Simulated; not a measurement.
Computed with PBE (plane waves to 420 eV, PAW).

Planar average of the electrostatic potential across the slab, in eV from the highest level filled on the k-mesh, for a constructed model of the (0001) surface of wurtzite GaN (in the relaxation 1 N–O bonds broke), Ga-terminated, 2x2 O adatom at T4 (bottom of the slab: 3 H on 4 bottom sites):

| z (Å) | V (eV) |
|---|---|
| 3.83 | 2.20 |
| 4.13 | 2.20 |
| 4.42 | 2.20 |
| 4.72 | 2.20 |
| 5.01 | 2.19 |
| 5.31 | 2.19 |
| 5.60 | 2.19 |
| 5.90 | 2.18 |
| 6.19 | 2.18 |
| 6.49 | 2.16 |
| 6.78 | 2.14 |
| 7.08 | 2.09 |
| 7.38 | 1.99 |
| 7.67 | 1.74 |
| 7.96 | 1.06 |
| 8.26 | -0.26 |
| 8.55 | -0.32 |
| 8.85 | -3.49 |
| 9.14 | -9.80 |
| 9.44 | -13.12 |
| 9.73 | -11.36 |
| 10.03 | -8.54 |
| 10.32 | -6.78 |
| 10.62 | -3.78 |
| 10.91 | -0.65 |
| 11.21 | -0.34 |
| 11.50 | -4.52 |
| 11.80 | -10.52 |
| 12.09 | -12.75 |
| 12.39 | -10.45 |
| 12.68 | -8.10 |
| 12.98 | -6.42 |
| 13.27 | -3.33 |
| 13.57 | -0.43 |
| 13.86 | -0.54 |
| 14.16 | -5.13 |
| 14.46 | -11.04 |
| 14.75 | -12.73 |
| 15.04 | -10.20 |
| 15.34 | -7.99 |
| 15.63 | -6.19 |
| 15.93 | -3.00 |
| 16.22 | -0.36 |
| 16.52 | -0.93 |
| 16.81 | -5.84 |
| 17.11 | -11.33 |
| 17.40 | -12.55 |
| 17.70 | -9.93 |
| 17.99 | -7.78 |
| 18.29 | -5.83 |
| 18.58 | -2.83 |
| 18.88 | -0.74 |
| 19.18 | -1.34 |
| 19.47 | -4.47 |
| 19.77 | -9.74 |
| 20.06 | -12.59 |
| 20.36 | -11.45 |
| 20.65 | -8.46 |
| 20.95 | -6.00 |
| 21.24 | -3.06 |
| 21.54 | -1.04 |
| 21.83 | -0.01 |
| 22.12 | 1.32 |
| 22.42 | 2.79 |
| 22.71 | 3.55 |
| 23.01 | 3.79 |
| 23.30 | 3.88 |
| 23.60 | 3.93 |
| 23.89 | 3.94 |
| 24.19 | 3.95 |
| 24.48 | 3.96 |
| 24.78 | 3.96 |
| 25.07 | 3.96 |
| 25.37 | 3.96 |
| 25.66 | 3.96 |
| 25.96 | 3.96 |
| 26.25 | 3.96 |

Slab: 44 atoms, 13.1 Å thick at the start with caps and adatoms (thin: gaps and levels are the slab's own); k 4x4x1, smearing 0.025 eV, dipole-corrected; 8 atoms held, the rest relaxed; symmetry of the start imposed; spin-polarised, no spin-orbit, no U. The starting moment vanished. With an odd number of electrons and no moment the slab is a metal, and its Fermi level lies somewhat above the zero used here. In PBE it lies 0.23 eV a 1x1 cell over the lowest computed structure of the same composition (2x2 O adatom at H3).

The surface cell has an area of 35.88 Å². What dipole along the normal does the step between the two vacuum levels imply?

the top vacuum level lies 1.76 eV above the bottom one; p = −ε₀ A ΔV (ε₀ = 0.005526 e/(V·Å)) gives -0.35 e·Å a cell.
